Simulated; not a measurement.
A structure of (Au,Pt) alloy cell Au3Pt (face-centred cubic start) off equilibrium:

```yaml
crystal:
  lattice:
    - [-4.11623, 2.05795, -6.17478]
    - [4.11714, 6.17574, 2.05828]
    - [4.11859, 2.05810, -6.17631]
  atoms:
    - { symbol: Au, position: [0.79932, 0.19948, 0.59510] }
    - { symbol: Au, position: [0.74375, 0.49638, 0.75767] }
    - { symbol: Au, position: [0.70275, 0.79850, 0.90427] }
    - { symbol: Pt, position: [0.50562, 0.00626, 0.49433] }
    - { symbol: Au, position: [0.44771, 0.29685, 0.65088] }
    - { symbol: Au, position: [0.39623, 0.59849, 0.80245] }
    - { symbol: Au, position: [0.34792, 0.90418, 0.94831] }
    - { symbol: Au, position: [0.15572, 0.10050, 0.54757] }
    - { symbol: Au, position: [0.09770, 0.39609, 0.70591] }
    - { symbol: Au, position: [0.04866, 0.69925, 0.85375] }
    - { symbol: Pt, position: [0.94735, 0.29630, 0.15098] }
    - { symbol: Au, position: [0.89848, 0.59866, 0.29494] }
    - { symbol: Au, position: [0.85262, 0.90578, 0.44251] }
    - { symbol: Au, position: [0.64969, 0.10179, 0.05471] }
    - { symbol: Pt, position: [0.59885, 0.39219, 0.20205] }
    - { symbol: Au, position: [0.55341, 0.70189, 0.34724] }
    - { symbol: Pt, position: [0.29654, 0.20168, 0.09951] }
    - { symbol: Au, position: [0.25135, 0.49451, 0.24711] }
    - { symbol: Au, position: [0.20330, 0.80529, 0.39842] }
    - { symbol: Pt, position: [0.00304, 0.00594, 0.00231] }
```

The numbers are results of PBE (plane waves to 420 eV, PAW), not measurements. Scalar-relativistic, without spin–orbit coupling. Its k-point mesh 6×6×6, Fermi–Dirac width 0.05 eV.

Problem. What forces act on the atoms (eV/Å, in the order given), and what is the pressure?

Solution. 
| atom | Fx | Fy | Fz |
|---|---|---|---|
| Au1 | 0.054 | 0.049 | -0.218 |
| Au2 | -0.121 | 0.070 | 0.167 |
| Au3 | 0.000 | 0.147 | 0.100 |
| Pt4 | 0.009 | -0.199 | -0.159 |
| Au5 | -0.017 | 0.109 | 0.015 |
| Au6 | -0.068 | 0.239 | 0.114 |
| Au7 | -0.056 | 0.056 | -0.140 |
| Au8 | 0.121 | -0.065 | -0.042 |
| Au9 | -0.060 | 0.036 | 0.262 |
| Au10 | -0.086 | 0.055 | 0.052 |
| Pt11 | 0.019 | 0.020 | -0.008 |
| Au12 | 0.085 | 0.036 | -0.218 |
| Au13 | 0.061 | -0.157 | -0.164 |
| Au14 | -0.130 | -0.078 | 0.148 |
| Pt15 | 0.029 | 0.097 | -0.016 |
| Au16 | 0.075 | -0.172 | 0.014 |
| Pt17 | -0.007 | -0.016 | 0.044 |
| Au18 | 0.152 | 0.106 | -0.060 |
| Au19 | -0.008 | -0.334 | -0.004 |
| Pt20 | -0.051 | -0.001 | 0.113 |

Pressure: -1.10 GPa.
